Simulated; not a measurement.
Response to strain in C

Take C in the diamond structure (space group Fd-3m, No. 227; a = 3.572 Å) as the base. Axes: x, y, z lie along the cube axes.

Strains are applied to the cell and any free atomic positions relax; under biaxial strain the out-of-plane vector relaxes too.

All numbers come from DFT with PBE, PAW potentials and a 420 eV plane-wave cutoff, no spin-orbit coupling.

Candidates:
(a) biaxial strain −1.50 %, plane normal [001], relaxed out of plane
(b) biaxial strain −2.00 %, plane normal [001], relaxed out of plane
(c) biaxial strain −0.50 %, plane normal [001], relaxed out of plane

For the base:

```
Property               Value
-------------------  -------
Smallest direct gap  5.58 eV
```

Problem. Order them by smallest direct gap, lowest first.

Solution. (b) biaxial strain −2.00 %, plane normal [001], relaxed out of plane (5.45 eV), (a) biaxial strain −1.50 %, plane normal [001], relaxed out of plane (5.48 eV), (c) biaxial strain −0.50 %, plane normal [001], relaxed out of plane (5.55 eV)

No phonon test of stability was made.
